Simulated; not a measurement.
Cell and atoms of liquid or glassy (it is in mid-quench) Si₁₈K₁₂O₄₂: The frame is taken from the quench, at a set temperature of 1232 K (mean kinetic temperature of the ramp that ends there 1238 K), run with the CHGNet potential and a short-range wall. O atoms were pushed apart under 1.9 Å during the dynamics, to hinder bonds among them. The volume is set by the preparation, not predicted. It is a model cell: composition and starting density were chosen by hand, and all elements were melted together. The stretch lasted under a few ps.

```xyz
72
Lattice="10.5449 0.0000 0.0000 0.0000 10.5449 0.0000 0.0000 0.0000 10.5449" Properties=species:S:1:pos:R:3 pbc="T T T"
Si     1.0142     4.9368     6.4721
Si     8.8051     3.7902     7.6641
Si     2.0126     3.2921     4.0801
Si     3.4433     8.0653     2.3775
Si     2.6551     6.2679     8.9358
Si     9.9134     6.7511     4.7318
Si     6.1472     8.2391     7.9761
Si     7.4017     6.1187     6.1139
Si     7.6801     2.1606     5.3415
Si     3.7194     4.8281     2.1280
Si     6.4364     0.6192     7.3482
Si    10.4136     1.4604     3.6716
Si     6.7392     4.4847     3.3768
Si     2.9394     8.3312    10.1170
Si     0.6943     9.0289     3.6014
Si    10.1931     0.0632     1.1970
Si     2.8450     3.7697     9.8030
Si     3.7012    10.0302     7.9654
K      7.5394     9.2418     4.6368
K      6.2841     0.3783     0.2251
K      5.7536     4.9411     9.9937
K      7.8887     7.5143     0.9157
K      4.2574     2.8926     6.3134
K      0.5525     1.2995     8.0456
K      8.5747     2.3302     0.5656
K      3.2442     0.9145     0.7806
K      3.3033    10.5165     4.6697
K      3.7758     7.0693     5.5239
K      9.7949     8.2506     8.3821
K      0.4308     4.9477     1.3359
O      6.6179     0.8669     5.6371
O      7.6399     4.7086     6.8880
O      0.4943     2.9819     4.1941
O      3.6676     4.6935     8.8521
O      0.9765     0.1772     4.0133
O      4.0091     7.0162     9.7852
O      8.8158     6.9430     5.9418
O      2.3153     4.4910     2.9727
O      3.8447     6.5541     1.9119
O      2.4427     8.3210     1.0484
O      1.7000     5.2850     9.9815
O      7.0697     1.7111     8.3056
O      0.1248     9.1829     2.1217
O      2.2472     2.3607     9.6517
O      6.9952     9.6196     7.5459
O      9.4578     6.3784     3.3491
O      3.6282     9.6875     9.6002
O      2.1832     8.1998     3.5681
O      6.9562     3.1915     4.4921
O      5.0054     4.5947     3.2029
O      6.2100     6.9865     6.7801
O      4.8464     8.7910     2.9158
O      2.4136    10.3165     6.9994
O      0.1773    10.4691    10.2844
O     10.5012     8.4153     4.8925
O      8.7284     1.2898     4.1892
O      4.7536     0.6910     7.6625
O      8.4802    10.5060     1.2187
O      1.7888     7.7504     9.0398
O      6.7883     6.0881     4.4520
O      2.0608     5.8616     7.3882
O      0.7147     5.9087     5.2376
O      3.7559     3.8353     0.7205
O      8.7183     3.8893     9.2676
O      4.6427     8.7670     7.5188
O     10.4710     1.6868     2.0335
O     10.3390     4.3781     7.3023
O      8.7330     2.3670     6.6311
O      7.3670     4.5011     2.0231
O      2.0483     3.6736     5.7452
O      3.0630     2.1246     3.7233
O      6.5173     7.6914     9.4665
```

The numbers are results of PBE, scalar-relativistic without spin-orbit coupling (plane waves to 420 eV, PAW), not measurements. Sampling: the zone centre alone; Fermi-Dirac width 0.1 eV; no spin polarisation.

What static pressure (without the ions' kinetic part) does the frame have on this sampling and cutoff?

-0.34 GPa

Which atoms bear the largest forces, and how large is the r.m.s. force component?

Si9 (6.67 eV/Å along [0.66, -0.74, 0.09]), Si13 (6.48 eV/Å along [-0.60, 0.42, 0.68]), O33 (6.18 eV/Å along [-0.82, -0.52, -0.23]), O49 (4.83 eV/Å along [-0.40, 0.79, -0.46]), Si17 (4.48 eV/Å along [-0.52, 0.66, 0.54]), Si3 (4.27 eV/Å along [0.97, -0.20, 0.17]), Si16 (4.23 eV/Å along [-0.94, -0.32, 0.12]), Si1 (3.93 eV/Å along [0.98, -0.19, -0.06]). The r.m.s. component is 1.54 eV/Å.
